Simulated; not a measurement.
Consider the following.

```xyz
2
Lattice="0.0000 2.9361 2.9361 2.9361 0.0000 2.9361 2.9361 2.9361 0.0000" Properties=species:S:1:pos:R:3 pbc="T T T"
As     1.4680     1.4680     1.4680
In     0.0000     0.0000     0.0000
```

Zinc-blende InAs, relaxed under a pressure of 9 GPa. No spin polarisation.

Method: DFT with r2SCAN, PAW potentials and a 500 eV plane-wave cutoff, no spin-orbit coupling. k-mesh 9×9×9 (Γ-centred); smearing 0.05 eV (Fermi–Dirac).

Problem. Predict the gap character and electron mass.

Solution. 
- Gap character: direct at Γ
- Electron mass (principal values): 0.045 mₑ

Masses are band curvatures over ±0.01 Å⁻¹ around the edge. Relaxations keep the symmetry of their start, so a distortion to a lower symmetry or another phase is not found.
